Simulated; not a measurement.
The reference is AlCo in the CsCl type structure (space group Pm-3m, No. 221; a = 2.824 Å; weakly magnetic (sensitive to the mesh)). Axes: x, y, z lie along the cube axes.

Level of theory: plane-wave PAW DFT at the r2SCAN level (unnamed code 500 eV), no SOC.

For the base:

```
Item                                Value
-----------------------------  ----------
Band gap                             zero
Shortest interatomic distance  4.621 bohr
```

Perturbation: a free-standing slab of 2 layers (4 atoms, 2 a layer) is cut normal to [110], with 15 Å of vacuum and the in-plane cell held at bulk; its atoms are then relaxed.

**Question.** What does the calculation give for the excess energy per area of both faces, band gap and shortest interatomic distance after the change?

**Answer.** The excess energy per area of both faces (slab less bulk energy over the cell's area; it tends to twice a surface energy only for thick slabs) amounts to 4.66 J/m² (uncertain by up to 0.06 J/m²); the band gap is still zero; the shortest interatomic distance grows by 0.011 bohr (4.621 bohr → 4.632 bohr).

The slab is ferromagnetic, with about 1.3 μB on each Co, against about 0.1 μB in the bulk. Other magnetic orders, which the real material may have, were not ruled out. Slab and bulk use different k-meshes, which limits the precision of the excess energy. Stability against distortions was not tested. Seeded moments were not kept for the base.
